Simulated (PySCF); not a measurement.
PySCF 2.14.0, TPSSH/def2-svp, df: Al(Cl)3(NH3) (N.[Cl][Al]([Cl])[Cl]), 8 atoms. The geometry is a generated start, not checked to be a minimum at this level.

| Quantity | Result |
|---|---|
| task | energy |
| method | tpssh |
| basis | def2-svp |
| two-electron scheme | density fitting |
| mol.max_memory | 3000 MB |
| mf.max_cycle | 100 |
| mf.DIIS | CDIIS (default) |
| mf.conv_tol | 1e-09 (default) |
| mf.grids.level | 3 (default) |
| basis functions | 101 |
| grid points | 119152 |

```xyz
8

Al    -0.0541     0.7382     0.8056
Cl     1.9507     1.1641     0.9633
Cl    -0.8945    -0.4432     2.2595
Cl    -1.2566     2.1238    -0.1108
N      0.0497    -0.7145    -0.7792
H     -0.6441    -0.5155    -1.4965
H     -0.1200    -1.6533    -0.4268
H      0.9688    -0.6995    -1.2152
```

With the defaults (mf.diis = true, mf.diis_damp = 0, mf.level_shift = 0, mf.init_guess = minao, mf.diis_space = 8, newton = off) it converges in 11 Fock builds. One run each on 2 threads, 1 BLAS thread, with these changes:
- mf.init_guess = mod_huckel
- newton = Hessian by the SCF's own integrals
- mf.init_guess = 1e
- mf.diis_space = 5
- mf.diis = false
- mf.init_guess = sap
- mf.level_shift = 0.3 Hartree
- mf.diis_space = 3
- mf.diis_damp = 0.3

Problem. Which of these changes keep the SCF from converging, or lead it to another solution?

Solution. No convergence: mf.diis = false (the run ends without SCF convergence in 100 cycles). The rest reach the solution of the defaults.

| setting | Fock builds | end |
|---|---|---|
| the defaults | 11 | same solution |
| mf.diis_damp = 0.3 | 11 | same solution |
| mf.init_guess = mod_huckel | 11 | same solution |
| mf.diis_space = 5 | 11 | same solution |
| mf.diis_space = 3 | 12 | same solution |
| mf.level_shift = 0.3 Hartree | 13 | same solution |
| mf.init_guess = sap | 14 | same solution |
| newton = Hessian by the SCF's own integrals | 22 | same solution |
| mf.init_guess = 1e | 27 | same solution |
| mf.diis = false | 101 | no convergence |

Under newton the count holds the products with the orbital Hessian.
